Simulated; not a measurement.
Cost and result by functional for the adsorption energy of O on monolayer 1H WS2, one in a 3x3 cell, started at the site 'bridge S-S (span 3.2 Å)', in the program (plane waves, PAW). Single points on the PBE structure, on one kind of machine; costs are rough ratios of the slab run's core time (references not counted) to the cheapest single point. r2SCAN's cost holds its higher cutoff (500 against 420 eV). Differences are taken against r2SCAN for comparison alone: no measured value is at hand, so the table doesn't rank accuracy. The points keep PBE's geometry, so relaxation under RPBE and r2SCAN themselves is left out.

Slab: 28 atoms; k 2x2x1, smearing 0.01 eV, dipole-corrected; 1 atoms held, the rest relaxed; no symmetry held; spin-polarised, no spin-orbit, no U, no dispersion correction. The starting moment vanished. O left the bridge in the relaxation: at the end it sits atop a single S atom, 1.49 Å away, and all energies here are for that atop site. In PBE it is, or lies within 0.03 eV of, the lowest of the starts that converged. These notes are the PBE run's. r2SCAN: The program's check for a lower electronic state was not made. Adsorption energies are against ½ O2(g). A negative adsorption energy means that the adsorbate is more stable on the surface than in its reference.

| functional | relative cost | adsorption energy (eV) | less r2SCAN (eV) |
|---|---|---|---|
| RPBE | 1 | -0.14 | 0.21 |
| r2SCAN | 2 | -0.35 | 0.00 |
| PBE (the relaxed run's value) | – | -0.33 | 0.02 |

The values span 0.21 eV, while the single points' costs differ by a factor of roughly 2. Differences are of unrounded values.

The program is a code for electronic structure.
